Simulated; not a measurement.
BP under load (space group Imm2), the program with PBEsol with spin-orbit coupling, rigid bands. Condition of this run: uniaxial stress along [110] of -2 GPa (compression positive) (the target of the relaxation). Band gap 1.05 eV, N_c = 1.76e19 cm⁻³ and N_v = 1.54e19 cm⁻³ at 300 K, conductivity masses along y (a = (0.01, 2.27, 2.26) Å; b = (2.27, 0.01, 2.26) Å; c = (2.27, 2.27, 0.00) Å) of 0.260 mₑ (electrons) and 0.413 mₑ (holes). Take k_BT = 0.02585 eV.

Question: What thermal injection velocity √(2k_BT/πm) limits a ballistic channel along the direction named?

Answer: 1.06e7 cm/s for electrons and 8.37e6 cm/s for holes, a ratio of √(m_h/m_e) = 1.26, for dilute carriers.

Question: A film of it is 3 nm thick, with its normal along the direction named. Estimate the confinement energies in an infinite well.

Answer: ħ²π²/(2m t²) = 0.376 eV·nm²/(m/mₑ × t²) gives 161 meV for electrons and 101 meV for holes, so the gap would widen to about 1.31 eV. Finite barriers and nonparabolic bands lower this, and with several valleys or bands the heaviest mass along the normal sets the lowest level, not this average.

Question: Find the intrinsic carrier density and the intrinsic Fermi level.

Answer: n_i = √(N_c N_v) exp(−E_g/2k_BT) = 1.65e19 × exp(−20.31) = 2.5e10 cm⁻³. The level lies (k_BT/2) ln(N_v/N_c) = -2 meV from mid-gap (positive towards the conduction band). Each 0.1 eV added to the gap lowers n_i by a factor of 6.9.

Rigid bands with the computed gap; masses take one relaxation time for all states.
